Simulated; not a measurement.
Take OsSb2 (space group Pnnm, No. 58; a = 5.955 Å, b = 6.688 Å, c = 3.205 Å) as the base. Axes: x, y, z lie along a, b, c of the conventional cell.

The change: biaxial strain +1.00 %, plane normal [001], relaxed out of plane (Cartesian); in-plane vectors clamped, the third vector and the atoms free.

Levels (PAW): PBEsol (420 eV, no SOC); r2SCAN (500 eV, spin-orbit coupling left out); HSE06 (420 eV, no spin-orbit coupling).

At the geometry relaxed with PBEsol, these levels gave the following band gaps, in shuffled order: (a) 0.88 eV, (b) 0.34 eV, (c) 0.55 eV.

Match each gap to its level.

(a) HSE06; (b) PBEsol; (c) r2SCAN.

Single points use the geometry relaxed with PBEsol. HSE06 gaps are upper bounds (no full band path). With Os and Sb present, leaving out spin-orbit coupling can change the band edges. Whether these cells are dynamically stable was not tested.
